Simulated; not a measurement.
SrO: response to strain

Base system: SrO in the rock salt structure (space group Fm-3m, No. 225; a = 5.1949 Å). Axes: x, y, z lie along the cube axes.

Strains are applied to the cell and any free atomic positions relax; under biaxial strain the out-of-plane vector relaxes too.

The values are results of PBE (PAW, no SOC), not measurements.

| biaxial strain, plane normal [001], relaxed out of plane (%) | band gap (eV) |
|---|---|
| 0 | 3.33 |
| 0.5 | 3.29 |
| 1 | ? |
| 1.5 | 3.23 |
| 2 | 3.20 |
| 2.5 | 3.17 |
| 3 | 3.14 |

### Question
Fit E_g = E₀ + Dε (ε in %) to the rows shown and predict the withheld row.

### Answer
Least squares on the printed values gives E₀ = 3.33 eV, D = -62.4 meV per % of strain (largest residual 0.00 eV); this predicts 3.26 eV, and the run gives 3.26 eV, in agreement.

Whether these cells are dynamically stable was not tested.
